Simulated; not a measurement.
**Ga(N,As): Ga16As3N13**

A 32-atom cell of Ga(N,As) started in the wurtzite structure, site fractions N 0.812, As 0.188, short-range order -0.03 among the nearest mixed sites of the first mixed sublattice (0 is random, a negative value favours unlike neighbours), space group Cm at the end.

The mixing enthalpy is taken against the end members in the wurtzite type (which need not be the stable form of GaAs), relaxed in the same cell and mesh.

The numbers are results of PBE (plane waves to 420 eV, PAW), not measurements. No spin–orbit coupling; PBE gaps are too small against experiment. Its k-point mesh 4×4×2, Fermi–Dirac width 0.01 eV.

```
Property                                                                                               Result
----------------------------------------------------------  -------------------------------------------------
volume per atom                                                                                      13.62 Å³
Ga–N bonds (within 1.22 times the sum of covalent radii)         2.018 Å on average, from 1.935 to 2.112 (52)
As–Ga bonds (within 1.22 times the sum of covalent radii)        2.342 Å on average, from 2.298 to 2.403 (12)
mixing enthalpy per site of the mixed sublattice                                                      420 meV
departure of the mean lattice parameter from Vegard's line  under 0.15 %, inside the noise of the relaxations
PBE gap over the mesh and listed points off it                                            closed or nearly so
```

```
CELL_PARAMETERS angstrom
      6.75252     0.04475    -0.00818
     -3.33750     5.78072     0.00000
     -0.01349    -0.00779    11.12629
ATOMIC_POSITIONS crystal
  Ga 0.16252 0.33126 0.00785
  Ga 0.16936 0.33468 0.46133
  Ga 0.16563 0.83282 0.00143
  Ga 0.21285 0.85642 0.46881
  Ga 0.66932 0.33218 0.00549
  Ga 0.64680 0.29387 0.51169
  Ga 0.66932 0.83715 0.00549
  Ga 0.64680 0.85293 0.51169
  Ga 0.34051 0.16946 0.23834
  Ga 0.36618 0.18452 0.78067
  Ga 0.34051 0.67105 0.23834
  Ga 0.36618 0.68166 0.78067
  Ga 0.82625 0.16312 0.24777
  Ga 0.80271 0.15136 0.76783
  Ga 0.83209 0.66605 0.22324
  Ga 0.79401 0.64700 0.76180
  N  0.16300 0.33150 0.18925
  As 0.16165 0.33083 0.67721
  N  0.16920 0.83460 0.17996
  As 0.16282 0.83141 0.68270
  N  0.66740 0.32897 0.18082
  N  0.65858 0.32301 0.70095
  N  0.66740 0.83842 0.18082
  N  0.65858 0.83558 0.70095
  N  0.34696 0.17543 0.41810
  N  0.33734 0.17105 0.95494
  N  0.34696 0.67154 0.41810
  N  0.33734 0.66629 0.95494
  N  0.82660 0.16330 0.43082
  N  0.83096 0.16548 0.94646
  As 0.82673 0.66336 0.43446
  N  0.82743 0.66371 0.94510
```
